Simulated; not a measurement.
Data:

End structure of the (100) surface of silicon, p(2x1) buckled dimers (set up as symmetric dimers, which buckled by 0.7 Å in the relaxation; bottom of the slab: monofluoride dimers):

```xyz
18
Lattice="7.7357 0.0000 0.0000 0.0000 3.8679 0.0000 0.0000 0.0000 27.5000" Properties=species:S:1:pos:R:3 pbc="T T T"
Si     2.6420     0.0000    10.0179
Si     5.1054     0.0000    10.0123
Si     1.9339     1.9339    11.1991
Si     5.8018     1.9339    11.1991
Si     0.0000     1.9339    12.5666
Si     3.8679     1.9339    12.5666
Si    -0.0346     0.0000    13.9337
Si     3.9082     0.0000    13.9386
Si     1.9405     0.0000    15.2071
Si     5.7964     0.0000    15.3963
Si     1.8516     1.9339    16.5357
Si     5.8368     1.9339    16.8072
Si     0.1084     1.9339    18.1242
Si     3.7672     1.9339    18.0305
Si     0.4857     0.0000    19.5021
Si     2.6693     0.0000    18.7584
F      2.1272     0.0000     8.4823
F      5.5971     0.0000     8.4686
```

Model: 18-atom slab, 11.0 Å thick at the start with caps and adatoms (thin: gaps and levels are the slab's own), 2x4x1 mesh, Fermi-Dirac 0.025 eV, dipole correction, single point; on the structure that PBE left under its start's symmetry; no spin, no spin-orbit, no U. In PBE it lies 0.04 eV a 1x1 cell over the lowest computed structure of the same composition (c(4x2) alternately buckled dimers).

### Question
What highest filled level below the top vacuum level does the program with HSE06, at the PBE geometry give?

### Answer
5.50 eV

### Question
Give the gap of the slab on its k-mesh at the level HSE06, at the PBE geometry.

### Answer
0.94 eV
